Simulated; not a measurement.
## BaSi2 (model structure, started from the C54 type, Fddd, No. 70, 6 atoms in the cell)

Computed with PBEsol (plane waves, PAW).

Run with plane-wave cutoff 500 eV, 10×10×10 k mesh, Fermi–Dirac smearing 0.05 eV, scalar-relativistic PAW data made under PBE.

Cell (relaxed at this level):

```cif
data_Ba8Si16
_chemical_formula_sum 'Si16 Ba8'
_space_group_name_H-M_alt 'Fddd :1'
_space_group_IT_number 70
_space_group_name_Hall 'F 2 2 -1d'
_cell_length_a 6.53335
_cell_length_b 8.81427
_cell_length_c 11.00251
_cell_angle_alpha 90.000
_cell_angle_beta 90.000
_cell_angle_gamma 90.000
loop_
_space_group_symop_operation_xyz
  'x, y, z'
  '-x, -y, z'
  'x, -y, -z'
  '-x, y, -z'
  '-x+1/4, -y+1/4, -z+1/4'
  'x+1/4, y+1/4, -z+1/4'
  '-x+1/4, y+1/4, z+1/4'
  'x+1/4, -y+1/4, z+1/4'
  'x, y+1/2, z+1/2'
  '-x, -y+1/2, z+1/2'
  'x, -y+1/2, -z+1/2'
  '-x, y+1/2, -z+1/2'
  '-x+1/4, -y+3/4, -z+3/4'
  'x+1/4, y+3/4, -z+3/4'
  '-x+1/4, y+3/4, z+3/4'
  'x+1/4, -y+3/4, z+3/4'
  'x+1/2, y, z+1/2'
  '-x+1/2, -y, z+1/2'
  'x+1/2, -y, -z+1/2'
  '-x+1/2, y, -z+1/2'
  '-x+3/4, -y+1/4, -z+3/4'
  'x+3/4, y+1/4, -z+3/4'
  '-x+3/4, y+1/4, z+3/4'
  'x+3/4, -y+1/4, z+3/4'
  'x+1/2, y+1/2, z'
  '-x+1/2, -y+1/2, z'
  'x+1/2, -y+1/2, -z'
  '-x+1/2, y+1/2, -z'
  '-x+3/4, -y+3/4, -z+1/4'
  'x+3/4, y+3/4, -z+1/4'
  '-x+3/4, y+3/4, z+1/4'
  'x+3/4, -y+3/4, z+1/4'
loop_
_atom_site_label
_atom_site_type_symbol
_atom_site_symmetry_multiplicity
_atom_site_Wyckoff_symbol
_atom_site_fract_x
_atom_site_fract_y
_atom_site_fract_z
_atom_site_occupancy
Si1 Si 16 f 0.00000 0.37249 0.00000 1
Ba1 Ba 8 a 0.00000 0.00000 0.00000 1
```
(The calculation used a cell of 6 atoms; values per cell refer to that cell.)

band gap: none

Note: the relaxation could raise the start's symmetry but not lower it, so the cell can be a saddle point.

Spin–orbit coupling is not included.

Cost on a shared machine: very roughly 9 core-minutes.

A model structure was made by putting elements into a prototype or built by hand; it is no filed structure, need not be a known phase, and can be a saddle point held by its symmetry.
